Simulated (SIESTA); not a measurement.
Worked example: self-consistent single point of SiOs (P2_13, 8 atoms in the cell) in SIESTA.

Method: LDA PW92, numerical atomic orbitals TZP, PseudoDojo LDA standard norm-conserving potentials (rewritten from UPF to PSML) in SIESTA.

The change in words: lattice scaled by 0.98. Reference geometry:
```
CELL_PARAMETERS angstrom
      4.76599     0.00000     0.00000
      0.00000     4.76599     0.00000
      0.00000     0.00000     4.76599
ATOMIC_POSITIONS crystal
  Si 0.16476 0.33524 0.66476
  Si 0.33524 0.66476 0.16476
  Si 0.66476 0.16476 0.33524
  Si 0.83524 0.83524 0.83524
  Os 0.87717 0.62283 0.37717
  Os 0.62283 0.37717 0.87717
  Os 0.37717 0.87717 0.62283
  Os 0.12283 0.12283 0.12283
```

Reference input (self-consistent single point, DFT, LDA PW92, numerical atomic orbitals TZP, PseudoDojo LDA standard norm-conserving potentials (rewritten from UPF to PSML)): XC.functional = LDA; XC.authors = PW92; potentials = PseudoDojo LDA standard; PAO.BasisSize = TZP; PAO.EnergyShift = 0.01 Ry; MeshCutoff = 350 Ry; kgrid.MonkhorstPack = 6 6 6; OccupationFunction = FD; ElectronicTemperature = 10 K; MaxSCFIterations = 150; SCF.Mixer.Method = Pulay; SCF.Mixer.Weight = 0.25. This run's input differs from it in these lines:

```diff
@@ -12,5 +12,5 @@
 %block LatticeVectors
-     4.765990000    0.000000000    0.000000000
-     0.000000000    4.765990000    0.000000000
-     0.000000000    0.000000000    4.765990000
+     4.670670000    0.000000000    0.000000000
+     0.000000000    4.670670000    0.000000000
+     0.000000000    0.000000000    4.670670000
 %endblock LatticeVectors
@@ -18,10 +18,10 @@
 %block AtomicCoordinatesAndAtomicSpecies
-     0.785244512    1.597750488    3.168239512  1
-     1.597750488    3.168239512    0.785244512  1
-     3.168239512    0.785244512    1.597750488  1
-     3.980745488    3.980745488    3.980745488  1
-     4.180583448    2.968401552    1.797588448  2
-     2.968401552    1.797588448    4.180583448  2
-     1.797588448    4.180583448    2.968401552  2
-     0.585406552    0.585406552    0.585406552  2
+     0.769539589    1.565795411    3.104874589  1
+     1.565795411    3.104874589    0.769539589  1
+     3.104874589    0.769539589    1.565795411  1
+     3.901130411    3.901130411    3.901130411  1
+     4.096971604    2.909033396    1.761636604  2
+     2.909033396    1.761636604    4.096971604  2
+     1.761636604    4.096971604    2.909033396  2
+     0.573698396    0.573698396    0.573698396  2
 %endblock AtomicCoordinatesAndAtomicSpecies
```

The program printed (abridged):

```
        iscf     Eharris(eV)        E_KS(eV)     FreeEng(eV)     dDmax    Ef(eV) dHmax(eV)
   scf:    1   -11397.184557   -11475.513941   -11475.513941  1.737668 -2.650401  9.635183
   scf:    2   -11491.528391   -11486.291010   -11486.291010  0.119469 -3.421285  2.126816
   scf:    3   -11486.909538   -11486.693015   -11486.693015  0.032257 -3.549766  0.515905
   scf:    4   -11486.834516   -11486.774827   -11486.774827  0.024299 -3.917164  0.067521
   scf:    5   -11486.776885   -11486.776029   -11486.776029  0.004683 -3.510726  0.025346
   scf:    6   -11486.776189   -11486.776129   -11486.776129  0.000752 -3.498734  0.000992
   scf:    7   -11486.776144   -11486.776137   -11486.776137  0.000410 -3.500631  0.000211
   scf:    8   -11486.776137   -11486.776137   -11486.776137  0.000017 -3.500655  0.000442
   scf:    9   -11486.776137   -11486.776137   -11486.776137  0.000008 -3.500828  0.000010
SCF Convergence by DM+H criterion
max |DM_out - DM_in|         :     0.0000075811
max |H_out - H_in|      (eV) :     0.0000098069
SCF cycle converged after 9 iterations

Using DM_out to compute the final energy and forces

siesta: E_KS(eV) =           -11486.7761

siesta: E_KS - E_eggbox =    -11486.7761

siesta: Atomic forces (eV/Ang):
     1   -0.110474    0.110474   -0.110473
     2    0.110474   -0.110474   -0.110474
     3   -0.110474   -0.110474    0.110473
     4    0.110474    0.110474    0.110474
     5   -0.334598    0.334598   -0.334598
     6    0.334598   -0.334598   -0.334598
     7   -0.334598   -0.334598    0.334598
     8    0.334598    0.334598    0.334598
   Tot   -0.000000    0.000000    0.000000
   Max    0.334598
   Res    0.249159    sqrt( Sum f_i^2 / 3N )
   Max    0.334598    constrained

   [... lines left out ...]
siesta: FreeEng =    -11486.776137
siesta: Cell volume =        101.891405 Ang**3
siesta:         120.87749138        130.61138200  kBar
   [... lines left out ...]

              0.281

mulliken: Qtot =       80.000

Mulliken Atomic Populations:
Atom #   charge [q] valence [e]  Species
     1    -0.512713    4.512713  Si
     2    -0.512713    4.512713  Si
     3    -0.512714    4.512714  Si
     4    -0.512714    4.512714  Si
     5     0.512713   15.487287  Os
     6     0.512713   15.487287  Os
     7     0.512714   15.487286  Os
     8     0.512714   15.487286  Os
 Total    -0.000000
```

The run converged in 9 iterations. Against the reference run the free energy goes up by 10.0 meV/atom, the pressure goes from -7.00 to 12.09 GPa, the largest force goes from 0.100 to 0.580 eV/Å and the gap on the mesh goes from 0.507 to 0.542 eV.

The starting cell comes from a database of computed structures (which also holds hypothetical and non-ambient phases and stackings), without a prior relaxation at this level. For this run, on top of that: lattice scaled by 0.98. Spin-orbit coupling is off. Values carry the incompleteness of an atom-centred basis. With a pressure of about 12 GPa the cell is away from its equilibrium volume at this level.

Cost on one core of a shared machine: roughly 80 s.
